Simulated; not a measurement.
# Effective masses and thermopower of ZnS under load (space group R3m)

Input:

```yaml
crystal:
  lattice:
    - [-0.07819, 2.67251, 2.67251]
    - [2.67251, -0.07819, 2.67251]
    - [2.67251, 2.67251, -0.07819]
  atoms:
    - { symbol: Zn, position: [0.99749, 0.99749, 0.99749] }
    - { symbol: S, position: [0.25251, 0.25251, 0.25251] }
```

Method: r2SCAN with spin-orbit coupling, rigid bands (plane waves, PAW). Condition of this run: biaxial stress in (111) of -4 GPa (compression positive) (the target of the relaxation). Cell: cell and atoms relaxed with PBEsol, then loaded as said.

| Item | Value |
|---|---|
| band gap | 2.45 eV |
| electron conductivity mass (300 K, dilute) | 0.20 mₑ |
| hole conductivity mass (300 K, dilute) | 0.59 mₑ |
| effective density of states N_c (300 K) | 2.2e18 cm⁻³ |
| effective density of states N_v (300 K) | 1.9e19 cm⁻³ |
| density-of-states mass, electrons | 0.195 mₑ |
| density-of-states mass, holes | 0.84 mₑ |
| Seebeck coefficient, n-type 1e19 cm⁻³, 300 K | -115 μV/K |
| Seebeck coefficient, p-type 1e19 cm⁻³, 300 K | 285 μV/K |

Rigid bands; masses and Seebeck coefficients take one relaxation time τ for all states and one kind of carrier; polarons and phonon drag are left out. Geometry: cell and atoms relaxed with PBEsol.
